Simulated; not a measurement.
# Au, response to strain

Consider Au in the fcc (Cu type) structure (space group Fm-3m, No. 225; a = 4.158 Å; relaxed with 0.1 eV smearing). Axes: x, y, z lie along the cube axes.

Strains are applied to the cell and any free atomic positions relax; under biaxial strain the out-of-plane vector relaxes too.

Levels (PAW, earlier PAW set): PBE (420 eV, no SOC); PBEsol (420 eV, spin-orbit coupling left out).

The base cell above is that of PBE; each level relaxes its own structures.

| case | shortest interatomic distance, PBE | shortest interatomic distance, PBEsol |
|---|---|---|
| biaxial strain +0.31 %, plane normal [111], relaxed out of plane | 2.934 Å | 2.882 Å |
| uniaxial strain ε_xx = −0.57 % | 2.932 Å | 2.879 Å |
| uniaxial strain ε_zz = +0.55 % | 2.940 Å | 2.887 Å |
| tensor shear ε_xz = −0.94 % | 2.912 Å | 2.860 Å |

PBE lies above PBEsol in every row, by 0.052 Å to 0.053 Å. They put the cases in the same order.

No phonon test of stability was made.
